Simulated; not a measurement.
The reference is Cu in the fcc (Cu type) structure (space group Fm-3m, No. 225; relaxed with 0.1 eV smearing).

```yaml
crystal:
  lattice:
    - [0.00000, 1.81494, 1.81494]
    - [1.81494, 0.00000, 1.81494]
    - [1.81494, 1.81494, 0.00000]
  atoms:
    - { symbol: Cu, position: [0.00000, 0.00000, 0.00000] }
```

Cartesian axes are those of the cell as printed.

The values are results of PBE, PAW, 420 eV (no spin-orbit coupling), not measurements.

Before the change:

| Item | Result |
|---|---|
| Shortest interatomic distance | 2.567 Å |

One thing is altered: a pure shear with ε_xy = ε_yx = 0.0112; the atoms relax in the strained cell.

Predict the new stress.

The stress (xx, yy, zz, yz, xz, xy; compression positive) is (0.1, 0.1, 0.0, 0.0, 0.0, -1.8) GPa.

Estimate the effect on the shortest interatomic distance.

The shortest interatomic distance falls by 0.029 Å to 2.538 Å.

Stability against distortions was not tested. The final runs are not spin-polarised.
